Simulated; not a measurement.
The reference is BeTe in the zinc blende structure (space group F-43m, No. 216; a = 5.657 Å).

The other end (x = 1) is SrTe in the zinc blende structure (space group F-43m, No. 216; a hypothetical phase, not in the database extracts checked): 51.65 Å³/atom, gap 3.23 eV; this end may not be an ambient phase.

Method: r2SCAN (PAW, without spin-orbit coupling).

Sr replaces a fraction x of Be; each row is one arrangement (x, atoms in the cell, starting space group or random), fully relaxed.

One change was made to it. Results:

The volume per atom grows by 8.19 Å³ to 30.82 Å³; the gap character (in this cell's own zone, which can be folded) amounts to direct at Γ; the band gap drops by 1.211 eV (2.38 eV → 1.16 eV).

Name the change that was made.
A) x(Sr) = 0.5, 8 atoms, R3m
B) x(Sr) = 0.25, 8 atoms, P-43m
C) x(Sr) = 0.75, 8 atoms, Pmm2
D) x(Sr) = 0.5, 8 atoms, Pmn2_1
E) x(Sr) = 0.333, 6 atoms, I-4m2

D, x(Sr) = 0.5, 8 atoms, Pmn2_1. For comparison, the band gap in the other runs: x(Sr) = 0.25, 8 atoms, P-43m gives 2.23 eV; x(Sr) = 0.333, 6 atoms, I-4m2 gives 1.54 eV; x(Sr) = 0.5, 8 atoms, R3m gives 1.81 eV; x(Sr) = 0.75, 8 atoms, Pmm2 gives 2.23 eV.

Each cell is one ordered arrangement of few atoms, which overstates ordering effects compared with a random alloy. Spin-orbit coupling, missing from the scalar runs, can matter with Te. Stability against distortions was not tested. Under x(Sr) = 0.5, 8 atoms, Pmn2_1 the cell changed shape so far that it is another structure. Labels are those of the standard path for the cell's own space group.
